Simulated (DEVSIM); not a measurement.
Structure: TiN/SiO2/p-Si capacitor, at 300 K.

```tsv
layer (left to right)	material	thickness (nm)	Na (cm⁻³)
1	SiO2	31.0	-
2	Si	3500	2.7e16
```

Metal gate on the left, work function 4.7 eV. Fixed charge at the semiconductor interface 0 cm⁻² (in units of +e); no interface traps.

This is a model device: material constants are rounded textbook-type values typed into the input, and sizes, dopings and lifetimes were drawn at random. Values at 300 K.

```
parameter      SiO2       Si
-------------  ----  -------
gap (eV)          9    1.124
affinity (eV)   0.9     4.05
permittivity    3.9     11.7
Nc (cm⁻³)         -  2.86e19
Nv (cm⁻³)         -   3.1e19
```

DEVSIM, 1D Poisson equation in equilibrium, Boltzmann statistics, complete ionisation; no quantum confinement or tunnelling. Metal contacts follow the ideal Schottky-Mott rule: no Fermi-level pinning, no interface dipoles.

**Question.** Tabulate band edges, carrier densities and field at 0.6 V on the gate.

**Answer.** Energies count from the Fermi level of the right contact; mesh points crowd at the junctions.

```tsv
x (μm)	Ec (eV)	Ev (eV)	n (cm⁻³)	p (cm⁻³)	field (V/cm)
0.000	3.200	-5.800	< 1e2	< 1e2	160000
0.001581	3.226	-5.774	< 1e2	< 1e2	160000
0.005150	3.284	-5.715	< 1e2	< 1e2	160000
0.01321	3.417	-5.583	< 1e2	< 1e2	160000
0.02571	3.622	-5.378	< 1e2	< 1e2	160000
0.02936	3.682	-5.319	< 1e2	< 1e2	160000
0.03097	3.708	-5.292	< 1e2	< 1e2	130000
0.03351	0.572	-0.552	7.1e9	1.6e10	54000
0.03870	0.599	-0.525	2.5e9	4.7e10	51000
0.05122	0.660	-0.464	2.3e8	5.0e11	46000
0.08144	0.781	-0.343	2200000	5.3e13	34000
0.1987	0.938	-0.186	5000	2.3e16	1500
0.4374	0.942	-0.182	4300	2.7e16	≈ 0
1.013	0.942	-0.182	4300	2.7e16	≈ 0
2.548	0.942	-0.182	4300	2.7e16	≈ 0
3.124	0.942	-0.182	4300	2.7e16	≈ 0
3.363	0.942	-0.182	4300	2.7e16	≈ 0
3.462	0.942	-0.182	4300	2.7e16	≈ 0
3.511	0.942	-0.182	4300	2.7e16	≈ 0
3.523	0.942	-0.182	4300	2.7e16	≈ 0
3.529	0.942	-0.182	4300	2.7e16	≈ 0
3.531	0.942	-0.182	4300	2.7e16	≈ 0
```
